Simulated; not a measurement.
Start from MoS₂ in the 3R-MoS2 type structure (space group R3m, No. 160; layered, stacked along the Cartesian z axis).

```
MoS2
1.0
    1.57661     0.91026     5.99789
   -1.57661     0.91026     5.99789
    0.00000    -1.82051     5.99789
Mo S
1 2
Cartesian
  0.00000   0.00000   0.00032
  0.00000   0.00000  13.55880
  0.00000   0.00000  10.43186
```

Cartesian axes are those of the cell as printed.

Level of theory: Kohn–Sham DFT with the PBE-D3(BJ) functional, run with PAW and 420 eV plane waves, no spin-orbit coupling, earlier PAW set.

Strains are applied to the cell and any free atomic positions relax; under biaxial strain the out-of-plane vector relaxes too; under stress the whole cell relaxes.

One change was made to it. Results:

The smallest direct gap grows by 0.229 eV (1.77 eV → 1.99 eV); the energy rises by 11 meV/atom.

**Question.** What was done to the base?
(A) biaxial strain +4.24 %, plane normal [001], relaxed out of plane
(B) uniaxial strain ε_xx = −5.94 %
(C) uniaxial stress, 5 GPa compression along z
(D) biaxial strain −1.86 %, plane normal [001], relaxed out of plane

**Answer.** D, biaxial strain −1.86 %, plane normal [001], relaxed out of plane. For comparison, the energy relative to the base in the other runs: uniaxial strain ε_xx = −5.94 % gives +52 meV/atom; uniaxial stress, 5 GPa compression along z gives +14 meV/atom; biaxial strain +4.24 %, plane normal [001], relaxed out of plane gives +50 meV/atom.

Beyond what the load breaks, stability against distortions was not tested.
